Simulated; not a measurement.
Step 3 of a relaxation of a melt-quenched model of amorphous Si₆₀C₃₆. It is a model cell: composition and starting density were chosen by hand, and all elements were melted together.

```yaml
crystal:
  lattice:
    - [10.62677, 0.00000, 0.00000]
    - [0.00000, 10.62677, 0.00000]
    - [0.00000, 0.00000, 10.62677]
  atoms:
    - { symbol: Si, position: [0.33717, 0.76798, 0.27823] }
    - { symbol: Si, position: [0.27057, 0.47519, 0.00370] }
    - { symbol: Si, position: [0.91468, 0.47350, 0.01681] }
    - { symbol: Si, position: [0.46375, 0.69015, 0.82060] }
    - { symbol: Si, position: [0.33108, 0.28207, 0.47532] }
    - { symbol: Si, position: [0.51848, 0.18352, 0.93163] }
    - { symbol: Si, position: [0.09138, 0.33394, 0.17804] }
    - { symbol: Si, position: [0.87507, 0.69350, 0.14753] }
    - { symbol: Si, position: [0.20238, 0.05052, 0.10152] }
    - { symbol: Si, position: [0.44056, 0.11331, 0.56471] }
    - { symbol: Si, position: [0.18814, 0.81164, 0.54273] }
    - { symbol: Si, position: [0.93059, 0.16341, 0.18282] }
    - { symbol: Si, position: [0.73941, 0.60921, 0.89113] }
    - { symbol: Si, position: [0.94663, 0.73515, 0.55354] }
    - { symbol: Si, position: [0.54578, 0.73143, 0.09491] }
    - { symbol: Si, position: [0.54163, 0.89018, 0.64824] }
    - { symbol: Si, position: [0.94836, 0.14525, 0.95890] }
    - { symbol: Si, position: [0.03859, 0.90777, 0.06264] }
    - { symbol: Si, position: [0.15615, 0.15447, 0.87926] }
    - { symbol: Si, position: [0.39480, 0.97668, 0.79163] }
    - { symbol: Si, position: [0.31554, 0.37801, 0.19706] }
    - { symbol: Si, position: [0.30603, 0.23074, 0.01410] }
    - { symbol: Si, position: [0.87303, 0.93112, 0.77823] }
    - { symbol: Si, position: [0.31022, 0.93895, 0.41908] }
    - { symbol: Si, position: [0.17272, 0.09952, 0.31441] }
    - { symbol: Si, position: [0.15233, 0.32175, 0.65790] }
    - { symbol: Si, position: [0.62375, 0.67623, 0.31239] }
    - { symbol: Si, position: [0.05180, 0.76815, 0.25818] }
    - { symbol: Si, position: [0.24403, 0.69517, 0.05652] }
    - { symbol: Si, position: [0.02164, 0.99768, 0.44025] }
    - { symbol: Si, position: [0.84901, 0.49064, 0.44941] }
    - { symbol: Si, position: [0.47201, 0.42628, 0.56038] }
    - { symbol: Si, position: [0.07253, 0.04383, 0.64594] }
    - { symbol: Si, position: [0.68588, 0.66974, 0.61124] }
    - { symbol: Si, position: [0.82009, 0.91078, 0.41215] }
    - { symbol: Si, position: [0.41875, 0.63811, 0.53675] }
    - { symbol: Si, position: [0.90869, 0.29493, 0.68795] }
    - { symbol: Si, position: [0.67384, 0.44786, 0.10873] }
    - { symbol: Si, position: [0.64791, 0.12119, 0.10910] }
    - { symbol: Si, position: [0.10630, 0.29422, 0.40955] }
    - { symbol: Si, position: [0.22112, 0.55085, 0.71961] }
    - { symbol: Si, position: [0.78677, 0.88690, 0.18680] }
    - { symbol: Si, position: [0.40284, 0.96750, 0.08562] }
    - { symbol: Si, position: [0.40056, 0.19223, 0.28088] }
    - { symbol: Si, position: [0.22603, 0.85372, 0.83298] }
    - { symbol: Si, position: [0.65347, 0.28755, 0.53026] }
    - { symbol: Si, position: [0.14248, 0.51461, 0.50077] }
    - { symbol: Si, position: [0.78714, 0.27618, 0.87276] }
    - { symbol: Si, position: [0.63980, 0.90465, 0.91366] }
    - { symbol: Si, position: [0.39873, 0.48215, 0.82873] }
    - { symbol: Si, position: [0.09006, 0.39835, 0.89894] }
    - { symbol: Si, position: [0.92972, 0.51959, 0.69691] }
    - { symbol: Si, position: [0.56588, 0.96236, 0.33277] }
    - { symbol: Si, position: [0.01162, 0.70239, 0.86439] }
    - { symbol: Si, position: [0.87974, 0.48887, 0.23544] }
    - { symbol: Si, position: [0.90609, 0.20421, 0.44047] }
    - { symbol: Si, position: [0.45476, 0.51932, 0.27849] }
    - { symbol: Si, position: [0.72922, 0.10276, 0.72594] }
    - { symbol: Si, position: [0.16021, 0.51517, 0.28443] }
    - { symbol: Si, position: [0.55980, 0.34063, 0.34459] }
    - { symbol: C, position: [0.70856, 0.03704, 0.39248] }
    - { symbol: C, position: [0.62528, 0.82940, 0.22992] }
    - { symbol: C, position: [0.52367, 0.71544, 0.65273] }
    - { symbol: C, position: [0.88994, 0.97418, 0.95745] }
    - { symbol: C, position: [0.06825, 0.55162, 0.80102] }
    - { symbol: C, position: [0.49850, 0.06510, 0.20492] }
    - { symbol: C, position: [0.49238, 0.00415, 0.93559] }
    - { symbol: C, position: [0.24589, 0.64718, 0.57238] }
    - { symbol: C, position: [0.04694, 0.81807, 0.43130] }
    - { symbol: C, position: [0.32186, 0.09002, 0.68792] }
    - { symbol: C, position: [0.45149, 0.66812, 0.36941] }
    - { symbol: C, position: [0.70233, 0.34229, 0.23536] }
    - { symbol: C, position: [0.47864, 0.36778, 0.72811] }
    - { symbol: C, position: [0.38494, 0.79310, 0.10795] }
    - { symbol: C, position: [0.19382, 0.67573, 0.22726] }
    - { symbol: C, position: [0.74582, 0.43655, 0.95451] }
    - { symbol: C, position: [0.47800, 0.95705, 0.48617] }
    - { symbol: C, position: [0.57854, 0.57653, 0.16867] }
    - { symbol: C, position: [0.11737, 0.87548, 0.69541] }
    - { symbol: C, position: [0.60239, 0.72905, 0.92877] }
    - { symbol: C, position: [0.76227, 0.14652, 0.35480] }
    - { symbol: C, position: [0.76456, 0.96493, 0.02618] }
    - { symbol: C, position: [0.81753, 0.33786, 0.53761] }
    - { symbol: C, position: [0.69737, 0.93121, 0.74812] }
    - { symbol: C, position: [0.88924, 0.65333, 0.97828] }
    - { symbol: C, position: [0.19972, 0.15122, 0.70462] }
    - { symbol: C, position: [0.73284, 0.63085, 0.43997] }
    - { symbol: C, position: [0.97945, 0.56586, 0.53656] }
    - { symbol: C, position: [0.75086, 0.21202, 0.22789] }
    - { symbol: C, position: [0.90394, 0.09833, 0.68792] }
    - { symbol: C, position: [0.98638, 0.80708, 0.71758] }
    - { symbol: C, position: [0.52728, 0.25156, 0.75994] }
    - { symbol: C, position: [0.13198, 0.78844, 0.95824] }
    - { symbol: C, position: [0.58962, 0.17908, 0.65202] }
    - { symbol: C, position: [0.78369, 0.75854, 0.49675] }
    - { symbol: C, position: [0.78177, 0.59851, 0.72837] }
```

These are PBE, scalar-relativistic without spin-orbit coupling (plane waves to 420 eV, PAW) values and carry that method's errors. Sampling: one k-point at (1/4, 1/4, 1/4); Fermi-Dirac width 0.05 eV; no spin polarisation.

Question: Give the forces on the atoms.

Answer: 
```json
[
 {"atom": "Si1", "Fx": "0.08", "Fy": "-0.07", "Fz": "0.26"},
 {"atom": "Si2", "Fx": "-0.05", "Fy": "0.19", "Fz": "0.11"},
 {"atom": "Si3", "Fx": "-0.17", "Fy": "0.11", "Fz": "-0.20"},
 {"atom": "Si4", "Fx": "-0.14", "Fy": "0.10", "Fz": "-0.09"},
 {"atom": "Si5", "Fx": "-0.05", "Fy": "-0.03", "Fz": "-0.09"},
 {"atom": "Si6", "Fx": "-0.21", "Fy": "-0.13", "Fz": "-0.18"},
 {"atom": "Si7", "Fx": "-0.67", "Fy": "-0.20", "Fz": "0.32"},
 {"atom": "Si8", "Fx": "0.21", "Fy": "-0.08", "Fz": "0.46"},
 {"atom": "Si9", "Fx": "-0.09", "Fy": "0.25", "Fz": "-0.06"},
 {"atom": "Si10", "Fx": "0.20", "Fy": "0.11", "Fz": "0.33"},
 {"atom": "Si11", "Fx": "0.03", "Fy": "-0.10", "Fz": "0.04"},
 {"atom": "Si12", "Fx": "0.03", "Fy": "0.40", "Fz": "0.00"},
 {"atom": "Si13", "Fx": "-0.12", "Fy": "0.25", "Fz": "0.11"},
 {"atom": "Si14", "Fx": "-0.06", "Fy": "0.24", "Fz": "0.14"},
 {"atom": "Si15", "Fx": "-0.02", "Fy": "-0.05", "Fz": "0.05"},
 {"atom": "Si16", "Fx": "0.01", "Fy": "0.07", "Fz": "-0.30"},
 {"atom": "Si17", "Fx": "-0.26", "Fy": "0.13", "Fz": "0.06"},
 {"atom": "Si18", "Fx": "-0.01", "Fy": "0.07", "Fz": "-0.38"},
 {"atom": "Si19", "Fx": "-0.30", "Fy": "0.64", "Fz": "-0.13"},
 {"atom": "Si20", "Fx": "0.02", "Fy": "0.02", "Fz": "-0.04"},
 {"atom": "Si21", "Fx": "-0.18", "Fy": "0.05", "Fz": "-0.28"},
 {"atom": "Si22", "Fx": "-0.04", "Fy": "-0.10", "Fz": "-0.09"},
 {"atom": "Si23", "Fx": "0.11", "Fy": "-0.05", "Fz": "0.10"},
 {"atom": "Si24", "Fx": "0.29", "Fy": "-0.27", "Fz": "0.34"},
 {"atom": "Si25", "Fx": "0.73", "Fy": "-0.61", "Fz": "0.24"},
 {"atom": "Si26", "Fx": "-0.06", "Fy": "-0.27", "Fz": "-0.16"},
 {"atom": "Si27", "Fx": "-0.32", "Fy": "-0.20", "Fz": "0.61"},
 {"atom": "Si28", "Fx": "-0.23", "Fy": "0.42", "Fz": "0.04"},
 {"atom": "Si29", "Fx": "0.18", "Fy": "0.14", "Fz": "0.06"},
 {"atom": "Si30", "Fx": "0.17", "Fy": "-0.36", "Fz": "-0.60"},
 {"atom": "Si31", "Fx": "-0.18", "Fy": "0.38", "Fz": "-0.03"},
 {"atom": "Si32", "Fx": "0.37", "Fy": "-0.07", "Fz": "0.73"},
 {"atom": "Si33", "Fx": "0.02", "Fy": "-0.09", "Fz": "-0.27"},
 {"atom": "Si34", "Fx": "0.12", "Fy": "-0.33", "Fz": "-0.23"},
 {"atom": "Si35", "Fx": "0.05", "Fy": "-0.01", "Fz": "-0.07"},
 {"atom": "Si36", "Fx": "-0.26", "Fy": "-0.53", "Fz": "-0.06"},
 {"atom": "Si37", "Fx": "0.14", "Fy": "-0.27", "Fz": "0.13"},
 {"atom": "Si38", "Fx": "-0.09", "Fy": "0.12", "Fz": "0.21"},
 {"atom": "Si39", "Fx": "0.31", "Fy": "-0.25", "Fz": "-0.41"},
 {"atom": "Si40", "Fx": "0.56", "Fy": "-0.41", "Fz": "0.15"},
 {"atom": "Si41", "Fx": "0.17", "Fy": "-0.24", "Fz": "0.05"},
 {"atom": "Si42", "Fx": "-0.33", "Fy": "-0.72", "Fz": "-0.13"},
 {"atom": "Si43", "Fx": "-0.06", "Fy": "0.19", "Fz": "-0.11"},
 {"atom": "Si44", "Fx": "0.35", "Fy": "0.23", "Fz": "-0.13"},
 {"atom": "Si45", "Fx": "0.77", "Fy": "0.21", "Fz": "-0.65"},
 {"atom": "Si46", "Fx": "-0.39", "Fy": "0.40", "Fz": "-0.27"},
 {"atom": "Si47", "Fx": "-0.23", "Fy": "0.44", "Fz": "-0.33"},
 {"atom": "Si48", "Fx": "-0.31", "Fy": "0.27", "Fz": "0.03"},
 {"atom": "Si49", "Fx": "-0.18", "Fy": "-0.08", "Fz": "-0.13"},
 {"atom": "Si50", "Fx": "-0.03", "Fy": "0.20", "Fz": "0.16"},
 {"atom": "Si51", "Fx": "0.01", "Fy": "0.26", "Fz": "0.07"},
 {"atom": "Si52", "Fx": "0.07", "Fy": "0.20", "Fz": "0.11"},
 {"atom": "Si53", "Fx": "-0.19", "Fy": "0.29", "Fz": "-0.27"},
 {"atom": "Si54", "Fx": "0.00", "Fy": "-0.20", "Fz": "0.41"},
 {"atom": "Si55", "Fx": "0.19", "Fy": "-0.69", "Fz": "-0.19"},
 {"atom": "Si56", "Fx": "-0.50", "Fy": "0.52", "Fz": "0.14"},
 {"atom": "Si57", "Fx": "0.24", "Fy": "-0.26", "Fz": "0.23"},
 {"atom": "Si58", "Fx": "-0.06", "Fy": "0.40", "Fz": "-0.11"},
 {"atom": "Si59", "Fx": "-0.05", "Fy": "0.29", "Fz": "-0.18"},
 {"atom": "Si60", "Fx": "0.51", "Fy": "-0.28", "Fz": "-0.32"},
 {"atom": "C61", "Fx": "0.02", "Fy": "-0.22", "Fz": "-0.38"},
 {"atom": "C62", "Fx": "-0.19", "Fy": "-0.15", "Fz": "0.33"},
 {"atom": "C63", "Fx": "0.04", "Fy": "0.39", "Fz": "0.08"},
 {"atom": "C64", "Fx": "0.75", "Fy": "-0.01", "Fz": "-0.18"},
 {"atom": "C65", "Fx": "-0.07", "Fy": "0.20", "Fz": "-0.07"},
 {"atom": "C66", "Fx": "0.03", "Fy": "-0.27", "Fz": "-0.11"},
 {"atom": "C67", "Fx": "0.07", "Fy": "-0.04", "Fz": "-0.05"},
 {"atom": "C68", "Fx": "0.10", "Fy": "-0.37", "Fz": "0.14"},
 {"atom": "C69", "Fx": "0.33", "Fy": "-0.16", "Fz": "0.17"},
 {"atom": "C70", "Fx": "-0.27", "Fy": "0.16", "Fz": "-0.02"},
 {"atom": "C71", "Fx": "0.00", "Fy": "-0.10", "Fz": "-0.04"},
 {"atom": "C72", "Fx": "-0.07", "Fy": "-0.20", "Fz": "-0.32"},
 {"atom": "C73", "Fx": "-0.07", "Fy": "-0.46", "Fz": "0.82"},
 {"atom": "C74", "Fx": "0.18", "Fy": "-0.08", "Fz": "-0.02"},
 {"atom": "C75", "Fx": "0.27", "Fy": "0.30", "Fz": "-0.23"},
 {"atom": "C76", "Fx": "-0.06", "Fy": "-0.44", "Fz": "-0.07"},
 {"atom": "C77", "Fx": "0.05", "Fy": "0.35", "Fz": "-0.06"},
 {"atom": "C78", "Fx": "0.12", "Fy": "-0.19", "Fz": "-0.30"},
 {"atom": "C79", "Fx": "-0.49", "Fy": "-0.10", "Fz": "0.19"},
 {"atom": "C80", "Fx": "0.29", "Fy": "-0.01", "Fz": "0.05"},
 {"atom": "C81", "Fx": "0.02", "Fy": "0.12", "Fz": "-0.29"},
 {"atom": "C82", "Fx": "-0.84", "Fy": "0.49", "Fz": "0.94"},
 {"atom": "C83", "Fx": "0.84", "Fy": "-0.44", "Fz": "-0.36"},
 {"atom": "C84", "Fx": "-0.09", "Fy": "0.11", "Fz": "0.12"},
 {"atom": "C85", "Fx": "-0.11", "Fy": "-0.46", "Fz": "-0.06"},
 {"atom": "C86", "Fx": "-0.10", "Fy": "-0.04", "Fz": "0.01"},
 {"atom": "C87", "Fx": "-0.18", "Fy": "-0.39", "Fz": "0.38"},
 {"atom": "C88", "Fx": "0.05", "Fy": "-0.18", "Fz": "0.05"},
 {"atom": "C89", "Fx": "0.12", "Fy": "0.03", "Fz": "0.02"},
 {"atom": "C90", "Fx": "-0.03", "Fy": "0.28", "Fz": "0.09"},
 {"atom": "C91", "Fx": "-0.06", "Fy": "0.45", "Fz": "-0.45"},
 {"atom": "C92", "Fx": "0.05", "Fy": "0.55", "Fz": "-0.22"},
 {"atom": "C93", "Fx": "-0.50", "Fy": "-0.07", "Fz": "0.74"},
 {"atom": "C94", "Fx": "-0.29", "Fy": "0.10", "Fz": "-0.01"},
 {"atom": "C95", "Fx": "-0.07", "Fy": "0.39", "Fz": "-0.22"},
 {"atom": "C96", "Fx": "0.07", "Fy": "-0.20", "Fz": "0.10"}
]
```
(forces in eV/Å)
